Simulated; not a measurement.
LiCl (rock salt), cell Li32Cl32, at 300 K and a fixed volume of 16.97 Å³/atom (total pressure 1.8 GPa in the classical run, on this k-sampling). Calculation: PBE (plane waves, PAW). k-points: Γ only. The nuclei were sampled twice by Langevin dynamics: as classical particles (2.1 ps), and as quantum particles by path-integral MD with a ring of 5 beads (1.4 ps). The classical run's thermal shifts were scaled from its mean of 302 K to the target. k_BT = 25.9 meV.

Question: Are classical nuclei good enough here for the energy, the pressure and the atoms' spread?

Answer: The quantum kinetic energy is 1.09 times 3k_BT/2; the total energy differs by +7 ± 1 meV/atom and the pressure by +0.10 ± 0.04 GPa. U_iso of Cl goes from 0.012 Å² to 0.012 Å²; U_iso of Li goes from 0.023 Å² to 0.025 Å². Classical nuclei serve within about 10 %.
